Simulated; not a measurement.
Defect migration in fcc Ir: Al-vacancy pair (Al on one host Ir site, one Ir site vacant), neutral cell. The step: a nearby Ir atom hops onto the vacant site (Al-vacancy distance between ideal sites 2.74 → 4.74 Å); the atom moves 2.70 Å along (0.49, -0.49, 0.00) of the unit cell; the moving atom starts with neighbours 2 Ir at 2.71, 3 Ir at 2.73, 5 Ir at 2.74, Ir at 2.75 Å and ends with Al at 2.77; 2 Ir at 2.70, 2 Ir at 2.72, 4 Ir at 2.74, Ir at 2.75, Ir at 2.77 Å. A PBE band (plane-wave PAW, a 2×2×2 k-point mesh shifted by half a step, 32 host sites, 47 SCF runs with any check of the saddle's order, static, no finite-size correction) gives a forward barrier of 2.27 eV. The saddle point's order was not checked. Forms of the defect that were not tried may lie lower. The start lies 0.14 eV above the end of the hop (PBE, the band's k-point mesh).

Single points at the band's start and saddle point can refine it. Rough cost of one point, in units of the band's mean SCF on the same machine:

| Level | Cost of one point |
|---|---|
| PBE, a 4×4×4 k-point mesh shifted by half a step | about 8 |
| r2SCAN at 500 eV, a 2×2×2 k-point mesh shifted by half a step | about 3 |

**Question.** Which of these move the barrier by more than 0.1 eV, and how far does each move it?

**Answer.** PBE, a 4×4×4 k-point mesh shifted by half a step: +0.21 eV; r2SCAN at 500 eV, a 2×2×2 k-point mesh shifted by half a step: -0.04 eV. Each functional is compared with PBE at the same k-points.

The program is a quantum-chemistry and plane-wave code.
